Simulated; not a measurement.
Levels about the gap of amorphous B$_{24}$O$_{36}$ (60 atoms in a cell of 730 Å³, 1.90 g/cm³; zone centre alone, so wide bands show as single levels with stretches between that a denser mesh fills), at the geometry that PBE relaxed, where it gives 1.3 GPa on a denser mesh. The participation number counts the atoms over which a state spreads; weights are charges in smoothed Voronoi cells. The levels come from a single point, so bond lengths are those of that geometry. Method of the levels: PBE, scalar-relativistic without spin-orbit coupling. Sampling: the zone centre alone; Fermi-Dirac width 0.02 eV; no spin polarisation. At PBE the levels at the filled edge of the gap are localised (band-tail or defect states), and the nearest spread-out levels lie 6.2 eV apart at the zone centre.

Preparation: random packing, a CHGNet melt and quench, and a DFT relaxation. O atoms were pushed apart under 1.9 Å during the dynamics, to hinder bonds among them. The hot cell started wider than the set density and was brought back towards it in steps. It is the lowest in DFT energy of 2 quenches. It is a model cell: composition and starting density were chosen by hand, and all elements were melted together. No dispersion term was used. Its density started from a set value of 1.90 and ended at 1.90 g/cm³. Cooling (nominally 81 K/ps over its main leg) ran many orders faster than in experiment, which tends to leave more defects and strain. One small periodic cell is one sample of the glass; other quenches scatter about these values. The volume was held where the preparation left it, at a PBE pressure of 1.3 GPa. Stress components on the final sampling reach 1.9 GPa.

```
E - E(highest filled), eV  filling  participation number       largest on  weight O  weight B
-------------------------  -------  --------------------  ---------------  --------  --------
-0.49                       filled                  22.5  O, 2 neighbours      0.92      0.08
-0.45                       filled                  18.8  O, 2 neighbours      0.93      0.07
-0.34                       filled                  16.0  O, 2 neighbours      0.93      0.07
-0.21                       filled                   7.8  O, 2 neighbours      0.93      0.07
-0.15                       filled                   9.8  O, 2 neighbours      0.94      0.06
-0.10                       filled                  12.0  O, 2 neighbours      0.94      0.06
0.00                        filled                   8.9  O, 2 neighbours      0.94      0.06
5.83                         empty                  36.7  B, 3 neighbours      0.55      0.45
5.95                         empty                  18.1  B, 3 neighbours      0.37      0.63
6.17                         empty                  18.2  B, 3 neighbours      0.33      0.67
6.37                         empty                  12.6  B, 3 neighbours      0.32      0.68
6.51                         empty                  13.9  B, 3 neighbours      0.33      0.67
6.70                         empty                  31.2  B, 3 neighbours      0.34      0.66
6.84                         empty                  24.3  B, 3 neighbours      0.38      0.62
```

Most localised among these is the filled level at -0.21 eV, on a O atom, which has 2 neighbours (B 1.35 Å, B 1.37 Å).
